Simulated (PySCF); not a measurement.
PySCF 2.14.0, PBE/def2-svp, df: Al2(mu-Me)2(Cl)4 ([CH3][Al]([Cl])[Cl].[CH3][Al]([Cl])[Cl]), 14 atoms. The geometry is a generated start, not checked to be a minimum at this level.

- task = energy
- method = pbe
- basis = def2-svp
- two-electron scheme = density fitting
- mol.max_memory = 3000 MB
- mf.max_cycle = 100
- mf.init_guess = minao (default)
- mf.DIIS = CDIIS (default)
- mf.diis_space = 8 (default)
- mf.conv_tol = 1e-09 (default)
- mf.grids.level = 3 (default)
- basis functions = 166
- grid points = 200968

```xyz
14

Al     1.2824    -0.0025     0.0218
Al    -1.2787     0.0034     0.0248
C      0.0018     1.8013    -0.0173
H      0.9754     2.2528     0.2547
H     -0.6994     2.2895     0.6775
H     -0.2212     2.1979    -1.0149
Cl     2.2781     0.0128     1.7904
Cl     2.2044     0.0253    -1.7832
C     -0.0026    -1.8022     0.0097
H     -0.9952    -2.2387     0.2340
H      0.6526    -2.2809     0.7524
H      0.2685    -2.2205    -0.9668
Cl    -2.2658    -0.0013     1.7990
Cl    -2.2003    -0.0370    -1.7820
```

One run each on 2 threads, 1 BLAS thread. Values of level_shift (Hartree) tried: 0 (default), 0.1, 0.3, 1.

**Question.** Which value of level_shift (Hartree) needs the fewest Fock builds, and what happens away from it?

**Answer.** Fewest Fock builds, within one of each other: 0 (default) with 11, 0.1 with 12. The count rises to 33 at 1. All converge to one solution.

| level_shift (Hartree) | Fock builds | end |
|---|---|---|
| 0 (default) | 11 | same solution |
| 0.1 | 12 | same solution |
| 0.3 | 14 | same solution |
| 1 | 33 | same solution |
